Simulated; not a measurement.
Surface energy of the (100) (indexed on the two-atom tetragonal cell) surface of TiAl in its 1x1 cell (cut with top plane Al, bottom plane Ti), outermost plane spacing 1.41 Å in the ideal cut, worked from total energies, which count from the potentials' own zero.

The numbers are results of PBEsol, at the PBE geometry (plane waves to 420 eV, PAW), not measurements.

Set-up: 8 atoms, Al4Ti4, 9.9 Å thick at the start (thin: gaps and levels are the slab's own); mesh 13x9x1; 0.1 eV smearing; dipole correction on; single point; on the structure that PBE left under its start's symmetry; no spin, no spin-orbit, no U.

```json
[
 {"quantity": "slab, Al4Ti4", "value": "-11993.8957 eV"},
 {"quantity": "bulk cell, AlTi, on the slab's in-plane mesh", "value": "-2999.2552 eV"},
 {"quantity": "area of one face", "value": "11.492 Å²"}
]
```

What surface energy follows, as the mean over the slab's two faces?

the slab holds N = 4 bulk cells, so E(slab) − N·E(bulk) = 3.125 eV. Divided by 2A = 22.98 Å² this is 136.0 meV/Å², and with 1 eV/Å² = 16.02 J/m², γ = 2.18 J/m².
